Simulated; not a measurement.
Here is the system:

```
CELL_PARAMETERS angstrom
      1.88602     1.08890     7.93069
     -1.88602     1.08890     7.93069
      0.00000    -2.17779     7.93069
ATOMIC_POSITIONS crystal
  Se 0.33279 0.33279 0.33279
  Ga 0.71561 0.71561 0.71561
  Ga 0.81831 0.81831 0.81831
  Se 0.53438 0.53438 0.53438
```

No spin polarisation.

Method: PBE-D3(BJ) (plane waves to 420 eV, PAW, scalar-relativistic without spin-orbit coupling). Settings: 10×10×10 k-points, 0.05 eV Fermi–Dirac smearing.

Problem. Predict the gap character (in this cell's own zone, which can be folded).

Solution. Direct at T.

Problem. Estimate the band gap.

Solution. 0.81 eV.

Whether these cells are dynamically stable was not tested. The cell was made from GaSe in the beta-GaS type structure (space group P6_3/mmc, No. 194; layered, stacked along the Cartesian z axis) by this change: the layers are restacked (one layer a cell, next layer shifted by a/√3 one way, start R3m; a/√3 is a third of the long diagonal of a hexagonal layer's cell, and shifts in brackets are in units of the in-plane vectors) and relaxed.

The program is an electronic-structure code.
